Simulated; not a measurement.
For CsCl-type CoAl, PBEsol (PAW) gives:

```
Item                  Result
-------------------  -------
lattice parameter a  2.823 Å
bulk modulus B0      194 GPa
```

**Question.** What does Hartree–Fock (plane waves, PAW) give for the same quantities?

**Answer.** 
- lattice constant a: 2.845 Å (goes up by 0.8 %)
- bulk modulus: 175 GPa (falls by 9.8 %)

For comparison: lattice constant a 2.861 Å (measured, room temperature, not corrected to a static lattice; as tabulated in Yamada et al. (2019), arXiv:1910.09660); bulk modulus 162 GPa (measured, room temperature, no zero-point or thermal correction; as tabulated in Yamada et al. (2019), arXiv:1910.09660).

Changes are worked out from the printed values.

Unless a cell is named, each level is at its own relaxed cell (PBEsol 11.25, Hartree–Fock 11.51 Å³/atom).

The crystal itself was run without spin with PBEsol, Hartree–Fock; a magnetic state was not tried in these runs. PBEsol gives a metal, as CoAl is in reality, but the Hartree–Fock solution is an insulator with a gap of about 3.05 eV (10×10×10 k-mesh), and its lattice constant and bulk modulus belong to that state.

The program's density-functional and Hartree–Fock values are scalar-relativistic unless marked +SOC, with PAW data made under PBE.
